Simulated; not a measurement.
Band offset of ZnS/CdS (10-10) on CdS by the potential line-up, from a (10-10) superlattice of 4 layers of ZnS and 6 of CdS (both in the wurtzite type), in-plane lattice that of CdS, also for the bulk ZnS whose edges are given (this strong stretch makes its gap much smaller than that of unstrained ZnS); the cell holds Zn8S20Cd12 (ZnS held in this type, which need not be the stable form). Offsets are the edge of CdS less that of ZnS.

Methods: PBE (plane waves to 420 eV, PAW); HSE06 (plane waves to 420 eV, PAW). Geometries and values that name no level are of the first. Spin–orbit coupling is left out; PBE gaps are too small against experiment. Its k-point mesh 6×4×1, Fermi–Dirac width 0.01 eV. HSE06 ran on meshes of its own (5×3×3); its edges and gaps are taken over the mesh and over extra points off it, mostly where PBE has its edges.

```json
[
 {"quantity (eV)": "valence edge over the bulk's mean potential (HSE06)", "ZnS": "0.840", "CdS": "0.252"},
 {"quantity (eV)": "conduction edge over the same (HSE06)", "ZnS": "3.105", "CdS": "2.374"}
]
```

In the superlattice the mean electrostatic potential energy in CdS lies +0.463 eV against that in ZnS (PBE).

Problem. Work out the offsets.

Solution. Valence: 0.252 − (0.840) + (+0.463) = -0.125 eV. Conduction: 2.374 − (3.105) + (+0.463) = -0.268 eV.
